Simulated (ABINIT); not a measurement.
**ABINIT run on SbAs (R3m, 2 atoms in the cell): self-consistent single point**

Level of theory: PBEsol, norm-conserving pseudopotentials (PseudoDojo nc-sr-04 PBEsol standard) (plane waves; ABINIT 10.0.3).

This input was run:

```
# SbAs, PseudoDojo nc-sr-04 PBEsol standard
pp_dirpath "./"
pseudos "Sb.upf, As.upf"
acell 8.3066961960 8.3066961960 8.3066961960
rprim
         0.4624311201    0.2669847841    0.8455037458
        -0.4624311201    0.2669847841    0.8455037458
         0.0000000000   -0.5339694109    0.8455037955
natom 2
ntypat 2
znucl 51 33
typat 1 2
xred
         0.2291000000    0.2291000000    0.2291000000
         0.7708970000    0.7708970000    0.7708970000
ecut 42 Ha
occopt 3
tsmear 0.1 eV
nband 21
kptopt 1
ngkpt 7 7 7
nshiftk 1
shiftk 0 0 0
nstep 60
tolvrs 1.0e-12
prtwf 0
prtden 0
enunit 2
```

Output, abridged:

```
 Symmetries : space group R3 m (#160); Bravais hR (rhombohedral)

 -outvars: echo values of preprocessed input variables --------
            acell      8.3066961960E+00  8.3066961960E+00  8.3066961960E+00 Bohr
             ecut      4.20000000E+01 Hartree
           enunit           2
              ixc     -116133
         kptrlatt        7    0    0      0    7    0      0    0    7
          kptrlen      5.37778476E+01
            natom           2
            nband          21
            ngfft          50      50      50
             nkpt          44
            nstep          60
             nsym           6
           ntypat           2
           occopt           3
            rprim      4.6243112010E-01  2.6698478410E-01  8.4550374580E-01
                      -4.6243112010E-01  2.6698478410E-01  8.4550374580E-01
                       0.0000000000E+00 -5.3396941090E-01  8.4550379550E-01
          spgroup         160
           tolvrs      1.00000000E-12
           tsmear      3.67493254E-03 Hartree
            typat      1  2
             xred      2.2910000000E-01  2.2910000000E-01  2.2910000000E-01
                       7.7089700000E-01  7.7089700000E-01  7.7089700000E-01
            znucl       51.00000   33.00000

== DATASET  1 ==================================================================

 Real(R)+Recip(G) space primitive vectors, cartesian coordinates (Bohr,Bohr^-1):
 R(1)=  3.8412748  2.2177615  7.0233427  G(1)=  0.1301651  0.0751509  0.0474608
 R(2)= -3.8412748  2.2177615  7.0233427  G(2)= -0.1301651  0.0751509  0.0474608
 R(3)=  0.0000000 -4.4355217  7.0233432  G(3)=  0.0000000 -0.1503017  0.0474608
 Unit cell volume ucvol=  3.5899240E+02 bohr^3
 Angles (23,13,12)=  5.50881897E+01  5.50881897E+01  5.50881897E+01 degrees

 getcut: wavevector=  0.0000  0.0000  0.0000  ngfft=  50  50  50
         ecut(hartree)=     42.000   => boxcut(ratio)=   2.06359

12 -116133 3 -1 1426                          pspcod,pspxc,lmax,lloc,mmax
     nproj     2     2     2     2

12 -116133 2 -1 1342                          pspcod,pspxc,lmax,lloc,mmax
     nproj     2     2     2     0

   2.51651998E+03                                ecore*ucvol(ha*bohr**3)

_setup2: Arith. and geom. avg. npw (full set) are    4667.595    4667.586

--- !BeginCycle
solver: {iscf: 7, nstep: 60, nline: 4, wfoptalg: 0, }
tolerances: {tolvrs: 1.00E-12, }
...

     iter   Etot(hartree)      deltaE(h)  residm     vres2
 ETOT  1  -195.50600332591    -1.955E+02 1.346E+00 1.785E+01
 ETOT  2  -196.68681328415    -1.181E+00 2.755E-01 8.674E+01
 ETOT  3  -196.69347604067    -6.663E-03 4.895E-03 2.023E+01
 ETOT  4  -196.69555279588    -2.077E-03 2.797E-03 1.364E+00
 ETOT  5  -196.69567819157    -1.254E-04 1.911E-03 1.290E-02
 ETOT  6  -196.69567914189    -9.503E-07 2.024E-03 2.164E-03
   [... 2 lines left out ...]
 ETOT  9  -196.69567934499    -5.030E-10 9.095E-04 8.592E-07
 ETOT 10  -196.69567934507    -8.203E-11 6.199E-04 4.862E-09
 ETOT 11  -196.69567934507    -5.684E-13 4.342E-04 6.121E-10
 ETOT 12  -196.69567934507    -1.620E-12 2.579E-04 1.483E-11
 ETOT 13  -196.69567934507     1.734E-12 1.817E-04 5.171E-13

 At SCF step   13       vres2   =  5.17E-13 < tolvrs=  1.00E-12 =>converged.

 Cartesian components of stress tensor (hartree/bohr^3)
  sigma(1 1)=  5.12351726E-05  sigma(3 2)=  2.77336834E-12
  sigma(2 2)=  5.12351733E-05  sigma(3 1)=  0.00000000E+00
  sigma(3 3)=  8.43577921E-05  sigma(2 1)=  0.00000000E+00

 ----iterations are completed or convergence reached----

 reduced coordinates (array xred) for    2 atoms
       0.229100000000      0.229100000000      0.229100000000
       0.770897000000      0.770897000000      0.770897000000
 cartesian forces (eV/Angstrom) at end:
    1     -0.00000000000000     0.00000000639989     0.10313921111238
    2      0.00000000000000    -0.00000000639989    -0.10313921111238
 frms,max,avg= 5.9547451E-02 1.0313921E-01   0.000E+00  9.481E-13  1.528E-05 e/A
 length scales=  8.306696196000  8.306696196000  8.306696196000 bohr
              =  4.395714305604  4.395714305604  4.395714305604 angstroms
 Fermi (or HOMO) energy (hartree) =   0.13828   Average Vxc (hartree)=  -0.38303
 Eigenvalues (hartree) for nkpt=  44  k points:
 kpt#   1, nband= 21, wtk=  0.00292, kpt=  0.0000  0.0000  0.0000 (reduced coord)
  -1.18470   -1.18470   -1.18414   -1.18414   -1.18390   -0.94007   -0.94007   -0.93906
  -0.93906   -0.93886   -0.36145   -0.06580    0.05534    0.07227    0.07227    0.20695
   0.24262    0.24262    0.36098    0.36098    0.36711
      occupation numbers for kpt#   1
   2.00000    2.00000    2.00000    2.00000    2.00000    2.00000    2.00000    2.00000
   2.00000    2.00000    2.00000    2.00000    2.00000    2.00000    2.00000    0.00000
   0.00000    0.00000    0.00000    0.00000    0.00000
 prteigrs : prtvol=0 or 1, do not print more k-points.

 Fermi (or HOMO) energy (eV) =   3.76284   Average Vxc (eV)= -10.42271
 Eigenvalues (   eV  ) for nkpt=  44  k points:
 kpt#   1, nband= 21, wtk=  0.00292, kpt=  0.0000  0.0000  0.0000 (reduced coord)
 -32.23743  -32.23743  -32.22219  -32.22219  -32.21545  -25.58063  -25.58063  -25.55304
 -25.55304  -25.54766   -9.83557   -1.79039    1.50580    1.96664    1.96664    5.63137
   6.60203    6.60203    9.82287    9.82287    9.98970
 prteigrs : prtvol=0 or 1, do not print more k-points.

--- !EnergyTerms
comment             : Components of total free energy in Hartree
kinetic             :  1.29383018987241E+02
hartree             :  5.35385789160133E+01
xc                  : -4.59455166706324E+01
Ewald energy        : -1.12000938974442E+02
psp_core            :  7.00995336499631E+00
local_psp           : -1.28651869161213E+02
non_local_psp       : -1.00028601115699E+02
internal            : -1.96695374653736E+02
'-kT*entropy'       : -3.04691332240743E-04
total_energy        : -1.96695679345068E+02
total_energy_eV     : -5.35236163426213E+03
band_energy         : -2.20049606657186E+01
...

-Cartesian components of stress tensor (GPa)         [Pressure= -1.8322E+00 GPa]
- sigma(1 1)=  1.50739057E+00  sigma(3 2)=  8.15952999E-08
- sigma(2 2)=  1.50739059E+00  sigma(3 1)=  0.00000000E+00
- sigma(3 3)=  2.48189151E+00  sigma(2 1)=  0.00000000E+00

 Calculation completed.
```

The run converged in 13 iterations.

The starting cell comes from a database of computed structures (which also holds hypothetical and non-ambient phases and stackings), without a prior relaxation at this level. The run gives no clean gap (levels at the Fermi energy touch, overlap or are partly filled at this smearing), which alone does not show that the compound is a metal.

Cost on one core of a shared machine: roughly 5 min.
